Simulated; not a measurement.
A structure of Pd 3C slid on a slip plane off equilibrium:

```xyz
9
Lattice="2.7881 0.0000 0.0000 -1.3941 2.4146 0.0000 0.0000 2.8170 20.4883" Properties=species:S:1:pos:R:3 pbc="T T T"
Pd     0.0000     0.0000     0.0000
Pd     0.0000     1.6097     2.2765
Pd     0.0000     3.2194     4.5530
Pd     0.0000     0.0000     6.8294
Pd     0.0000     1.6097     9.1059
Pd     0.0000     3.2194    11.3824
Pd     0.0000     0.0000    13.6588
Pd     0.0000     1.6097    15.9353
Pd     0.0000     3.2194    18.2118
```

Calculation: PBE (plane waves to 420 eV, PAW). Scalar-relativistic, without spin–orbit coupling. Its k-point mesh 21×21×3, Fermi–Dirac width 0.05 eV.

### Question
What forces act on the atoms (eV/Å, in the order given)?

### Answer
```tsv
atom	Fx	Fy	Fz
Pd1	0.000	-0.532	2.753
Pd2	0.000	0.004	0.008
Pd3	0.000	0.006	0.012
Pd4	0.000	-0.003	0.011
Pd5	0.000	0.000	0.000
Pd6	0.000	0.003	-0.011
Pd7	0.000	-0.006	-0.012
Pd8	0.000	-0.004	-0.008
Pd9	0.000	0.532	-2.753
```
